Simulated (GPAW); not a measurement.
A self-consistent single point of Mg2Pd (I4/mmm, 3 atoms in the cell) with GPAW.

Level of theory: LDA (Perdew-Wang 92), GPAW PAW datasets LDA (gpaw-data 1.0.1) (plane waves; GPAW).

```yaml
crystal:
  lattice:
    - [-1.60804, 1.60804, 5.00282]
    - [1.60804, -1.60804, 5.00282]
    - [1.60804, 1.60804, -5.00282]
  atoms:
    - { symbol: Mg, position: [0.64722, 0.64722, 0.00000] }
    - { symbol: Mg, position: [0.35278, 0.35278, 0.00000] }
    - { symbol: Pd, position: [0.00000, 0.00000, 0.00000] }
```

Reference input (self-consistent single point, DFT LDA (Perdew-Wang 92), plane waves, GPAW PAW datasets LDA (gpaw-data 1.0.1)): mode = pw; ecut = 800 eV; xc = LDA; kpts = 12 12 12; mesh shift (steps) = 0 0 0; occupations.name = fermi-dirac; occupations.width = 0.1 eV; nbands = -7; convergence.density = 1e-05 e/electron; symmetry.symmorphic = false; symmetry.tolerance = 0.0005; maxiter = 150. This run's input differs from it in these lines:

```diff
@@ -15,3 +15,3 @@
             xc='LDA',
-            kpts={'size': (12, 12, 12), 'gamma': True},
+            kpts=(7, 7, 7),
             occupations={'name': 'fermi-dirac', 'width': 0.1},
```

Log, with long lists cut:

```
     iter     time        total  log10-change:
                         energy   eigst   dens
iter:   1 --:--:--   -13.123885
iter:   2 --:--:--   -11.966022   -0.90  -1.22
iter:   3 --:--:--   -10.758807   -0.82  -1.32
iter:   4 --:--:--   -10.721512   -1.53  -1.60
iter:   5 --:--:--   -10.673329   -1.78  -1.76
iter:   6 --:--:--   -10.612250   -2.40  -2.04
iter:   7 --:--:--   -10.652222   -1.87  -2.10
iter:   8 --:--:--   -10.587032   -2.12  -2.13
iter:   9 --:--:--   -10.586770   -3.59  -2.87
iter:  10 --:--:--   -10.587028c  -4.55  -2.90
iter:  11 --:--:--   -10.585543c  -3.90  -2.87
iter:  12 --:--:--   -10.585569c  -4.99  -3.12
   [... lines left out ...]
   [... 6 lines left out ...]
iter:  21 --:--:--   -10.585201c  -6.11  -3.82
iter:  22 --:--:--   -10.585187c  -6.62  -4.14
iter:  23 --:--:--   -10.585185c  -7.25  -4.21
iter:  24 --:--:--   -10.585182c  -7.22  -4.26
iter:  25 --:--:--   -10.585182c  -7.54c -4.30
iter:  26 --:--:--   -10.585180c  -7.84c -4.31
iter:  27 --:--:--   -10.585180c  -8.43c -4.44
iter:  28 --:--:--   -10.585181c  -7.54c -4.48
iter:  29 --:--:--   -10.585181c  -8.90c -4.68
iter:  30 --:--:--   -10.585178c  -7.38  -4.70
iter:  31 --:--:--   -10.585179c  -9.29c -4.91
iter:  32 --:--:--   -10.585179c  -8.99c -4.95
iter:  33 --:--:--   -10.585179c -10.01c -5.01c
Converged after 33 iterations.

Dipole moment: (-0.000000, -0.000000, 0.000000) |e|*Ang

Energy contributions relative to reference atoms: (reference = -147952.538131)

Kinetic:         -5.455586
Potential:       +4.237927
External:        +0.000000
XC:              -9.004762
Entropy (-ST):   -0.039473
Local:           -0.343021
SIC:             +0.000000
--------------------------
Free energy:    -10.604916
Extrapolated:   -10.585179

Showing only first 2 kpts
 Kpt  Band  Eigenvalues  Occupancy
  0    16      3.68822    2.00000
  0    17      4.71019    1.99998
  0    18      6.22835    0.05199
  0    19     12.75961    0.00000

  1    16      3.36750    2.00000
  1    17      5.77925    1.40849
  1    18      6.45046    0.00577
  1    19     10.67232    0.00000

Fermi level: 5.86601

No gap
No difference between direct/indirect transitions
Energy (eV): -10.585179

Forces in eV/Ang:
  0 Mg   -0.00000    0.00000   -0.11144
  1 Mg   -0.00000    0.00000    0.11144
  2 Pd    0.00000    0.00000   -0.00000

Stress tensor:
     0.008506     0.000000     0.000000
     0.000000     0.008506     0.000000
     0.000000     0.000000     0.015259
Stress (GPa, Voigt): [1.3628 1.3628 2.4448 0.     0.     0.    ]
```

The run converged in 33 iterations. GPAW prints stress with tension positive. Against the reference run the free energy goes up by 2.1 meV/atom, the pressure stays near -1.72 GPa while the zz stress (positive for compression) goes from -1.83 to -2.44 GPa and the largest force goes from 0.136 to 0.111 eV/Å.

The starting cell comes from a database of computed structures (which also holds hypothetical and non-ambient phases and stackings), without a prior relaxation at this level. Its lattice was rescaled by a random factor within 2.5 % of one. Spin polarisation is off.

Cost on one core of a shared machine: roughly 6 min.
